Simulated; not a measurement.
Start of a relaxation of In2O3-ML on In2O3-ML (In2O3-ML a predicted or substrate-bound sheet, here free):

```xyz
10
Lattice="3.4048 0.0000 0.0000 -1.7024 2.9487 0.0000 0.0000 0.0000 31.6480" Properties=species:S:1:pos:R:3 pbc="T T T"
O      0.0000     1.9658     9.0000
In     1.7024     0.9829     9.8665
O      1.7024     0.9829    11.8841
In     0.0000     0.0000    13.2397
O      0.0000     1.9658    14.2740
O      1.7024     0.9829    22.6480
In     0.0000     1.9658    21.7815
O      0.0000     1.9658    19.7639
In     0.0000     0.0000    18.4083
O      1.7024     0.9829    17.3740
```

Calculation: PBE+D3(BJ) (plane waves to 420 eV, PAW). No spin–orbit coupling. Its k-point mesh 9×9×1, Fermi–Dirac width 0.01 eV. A dipole correction is on.

Held fixed: the whole cell; free forces relaxed under 0.012 eV/Å.

Task: What does it relax into, and how much energy is released?

Result: The energy falls by 0.711 eV, and the end has space group P-3m1, which the start had and the run cannot lower; the largest move of an atom within the cell is 0.692 Å (O6).

```xyz
10
Lattice="3.4048 0.0000 0.0000 -1.7024 2.9487 0.0000 0.0000 0.0000 31.6480" Properties=species:S:1:pos:R:3 pbc="T T T"
O      0.0000     1.9658     9.6917
In     1.7024     0.9829    10.4412
O      1.7024     0.9829    12.4592
In     0.0000     0.0000    13.7884
O      0.0000     1.9658    14.5692
O      1.7024     0.9829    21.9562
In     0.0000     1.9658    21.2068
O      0.0000     1.9658    19.1888
In     0.0000     0.0000    17.8596
O      1.7024     0.9829    17.0788
```
